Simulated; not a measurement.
Sc on the 1x1 (100) surface of rock-salt TaC (cut with top plane C + Ta), one in a 2x2 cell, energies for each (40.1 Å²). Energies are against an atom of hcp Sc, without zero-point or thermal terms; each row is named by its start.

Host crystal: rock-salt TaC, a metal or without a clear band gap (PBE).

Computed with PBE (plane waves to 420 eV, PAW).

Slab: 33 atoms, 6.8 Å thick at the start under the adsorbate (thin: gaps and levels are the slab's own); k 5x5x1, smearing 0.1 eV, dipole-corrected; 16 atoms held, the rest relaxed; each run with such symmetry as its start has; no spin, no spin-orbit, no U, no dispersion correction.

A negative adsorption energy means that the adsorbate is more stable on the surface than in its reference. Starts that drift may end in the same place. Heights count from the host atoms within 0.3 Å of the top one.

```csv
starting site,E_ads (eV),height (Å),nearest host atom (Å),bonded to,Δ work function (eV),lateral drift (Å)
top C,1.09,2.13,C 2.09,C + 4 Ta,-0.93,0.0
top Ta,2.76,2.54,Ta 2.67,Ta,-0.30,0.0
hollow C-C-Ta-Ta,1.17,1.98,C 2.39,2 C + 2 Ta,-0.85,0.0
bridge C-Ta (span 2.2 Å),1.09,2.13,C 2.09,C + 4 Ta,-0.93,1.1
```
